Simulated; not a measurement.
Where the default PAW files enter, the runs use the earlier of the program's two default sets.

```
O2Si
1.0
    2.69349     0.00000     0.00000
    0.00000     5.98661     0.00000
    0.00000     2.99330     2.99330
Si O
2 4
Cartesian
  1.34675   2.99330   0.00000
  0.00000   0.00000   0.00000
  0.00000   2.99330   1.15637
  0.00000   5.98661   1.83693
  1.34675   1.15637   0.00000
  1.34675   4.83023   0.00000
```

Space group of this cell: P4_2/mnm, rutile. The cell is taken as given; by r2SCAN its mean pressure is -9.7 GPa.

All values below come from r2SCAN (plane waves, PAW).

The current runs along the normal of the first two printed vectors; no spin-orbit coupling. Scaled by the factor s: both lengths across the current (ions clamped). Meshes 12×10×10 and 12×6 across the current in all rows.

```tsv
s	mean pressure (GPa)	slowest mid-gap decay constant κ (1/Å)
0.98	4.0	0.441
1.00	-9.7	0.415
1.02	-20.8	?
```

**Question.** Take the slope of the slowest mid-gap decay constant κ against ln s from the two given rows, extrapolate to s = 1.02, and say what the run there gives.

**Answer.** Slope = (0.441 − 0.415) / ln 0.98 = -1.29 1/Å. The line gives 0.415 + (-1.29) × ln 1.02 = 0.390 1/Å. The run gives 0.387 1/Å, 0.003 1/Å under the line, 10 % of the predicted step.
